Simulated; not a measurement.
Take BaTiO$_{3}$ in the cubic perovskite structure (space group Pm-3m, No. 221; a = 4.019 Å) as the base. Axes: x, y, z lie along the cube axes.

Calculations: PBE, no spin-orbit coupling.

Strains are applied to the cell and any free atomic positions relax; under biaxial strain the out-of-plane vector relaxes too.

One change was made to it. Results:

The electron mass is 0.73 mₑ out of plane, 0.57 mₑ in plane (at Γ); the energy increases by 11 meV/atom; the band gap decreases by 0.17 eV, from 1.78 eV to 1.61 eV.

Problem. Which of these changes matches the shifts?
(A) biaxial strain +1.50 %, plane normal [111], relaxed out of plane
(B) biaxial strain +0.50 %, plane normal [111], relaxed out of plane
(C) biaxial strain +2.00 %, plane normal [111], relaxed out of plane
(D) biaxial strain +1.00 %, plane normal [111], relaxed out of plane

Solution. C, biaxial strain +2.00 %, plane normal [111], relaxed out of plane. For comparison, the band gap in the other runs: biaxial strain +0.50 %, plane normal [111], relaxed out of plane gives 1.74 eV; biaxial strain +1.00 %, plane normal [111], relaxed out of plane gives 1.70 eV; biaxial strain +1.50 %, plane normal [111], relaxed out of plane gives 1.66 eV.

Effective masses come from finite differences of ±0.01 Å⁻¹. No phonon test of stability was made. All final runs are without spin polarisation. Many cubic perovskites are stable only at high temperature; tilts and polar distortions were not tested. This is not the structure that BaTiO3 has at room temperature and ambient pressure.
